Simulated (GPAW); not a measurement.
**Variants of one calculation on Cu₃Au (Pm-3m, 4 atoms in the cell)**

```
Cu3Au
1.0
    3.78769     0.00000     0.00000
    0.00000     3.78769     0.00000
    0.00000     0.00000     3.78769
Cu Au
3 1
Cartesian
  0.00000   1.89384   1.89384
  1.89384   0.00000   1.89384
  1.89384   1.89384   0.00000
  0.00000   0.00000   0.00000
```

Base run A: PBE, GPAW PAW datasets PBE (gpaw-data 1.0.1) in GPAW, self-consistent single point.

Its settings: mode = pw; ecut = 800 eV; xc = PBE; kpts = 6 6 6; mesh shift (steps) = 0 0 0; occupations.name = methfessel-paxton; occupations.width = 0.1 eV; occupations.order = 1; nbands = -8; convergence.density = 1e-05 e/electron; symmetry.symmorphic = false; symmetry.tolerance = 0.0005; maxiter = 150.

The starting cell comes from a database of computed structures (which also holds hypothetical and non-ambient phases and stackings), without a prior relaxation at this level. Its lattice was rescaled by a random factor within 2.5 % of one. Spin-orbit coupling is off. Spin polarisation is off.

ΔF is the free energy per atom less that of run A. A dash stands where there is no value to compare (another energy zero or no entropy term, no result, no spin, no clean gap, or a mesh too coarse for one). 

Runs B and C sample the zone with one k-point, far too few for a metal in such small cells: their shifts in energy and pressure are errors of the mesh. Run G changes the lattice and the cutoff at once, so its ΔF isn't the strain energy alone.

| run | change | ΔF (meV/atom) | pressure (GPa) | k-points | valence electrons |
|---|---|---|---|---|---|
| A | base | 0.00 | 0.16 | 20 | 44 |
| B | 2 x 2 x 1 supercell at the zone centre alone; kpts: 6 6 6 → 1 1 1; nbands: -8 → -20 | -199.1 | 6.49 | 1 | 176 |
| C | kpts: 6 6 6 → 1 1 1 | 2242.3 | 40.91 | 1 | 44 |
| D | occupations.width: 0.1 eV → 0.03 eV | 0.00 | 0.17 | 20 | 44 |
| E | convergence.density: 1e-05 e/electron → 0.002 e/electron; convergence.energy: default → 0.002 eV/electron; convergence.eigenstates: default → 2e-07 | 0.00 | 0.16 | 20 | 44 |
| F | occupations.name: methfessel-paxton → marzari-vanderbilt; occupations.order: 1 → default | 0.06 | 0.14 | 20 | 44 |
| G | lattice scaled by 1.03; ecut: 800 eV → 480 eV | 80.6 | – | 20 | 44 |
| H | parallel starting moments (0.05 0.05 0.05 0 μB); spinpol: default → true | 0.00 | 0.16 | 20 | 44 |
| I | mixer.beta: default → 0.4 | 0.00 | 0.16 | 20 | 44 |
| J | eigensolver: default → {name: davidson, niter: 1} | 0.00 | 0.15 | 20 | 44 |
| K | convergence.density: 1e-05 e/electron → 0.01 e/electron; convergence.energy: default → 0.05 eV/electron; convergence.eigenstates: default → 0.0004 | -0.67 | -0.67 | 20 | 44 |
| L | mixer.beta: default → 0.05; mixer.nmaxold: default → 2 | 0.00 | 0.15 | 20 | 44 |

Run K against A: The free energy is nearly the same (within 1 meV/atom) and the pressure goes from 0.16 to -0.67 GPa.

Run C against A: The free energy rises by 2.24 eV/atom and the pressure goes from 0.16 to 40.91 GPa.

Run G against A: The free energy rises by 80.6 meV/atom.
